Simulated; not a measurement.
# PbSe: element substitutions

Take PbSe in the rock salt structure (space group Fm-3m, No. 225; a = 6.1780 Å) as the base.

Each row replaces one element on all its sites; cell and atoms are relaxed.

The values are results of r2SCAN (PAW; 500 eV plane waves; no spin-orbit coupling), not measurements.

```csv
case,volume per atom,band gap
base,29.48 Å³,0.67 eV
Pb → C,12.07 Å³,zero
Se → Te,…,…
Pb → Os,17.05 Å³,zero
```

### Question
What belongs in the blanks?

### Answer

- Se → Te, volume per atom: 34.87 Å³
- Se → Te, band gap: 1.09 eV

OsSe was run as a ferromagnet; other magnetic orders were not ruled out for it. Spin-orbit coupling, missing from these runs, strongly narrows the gaps of PbSe and PbTe. No phonon test of stability was made. As relaxed here, SeC and OsSe are hypothetical phases, not in the database extracts checked. Spin-polarised in the final run: OsSe; the other runs are not.
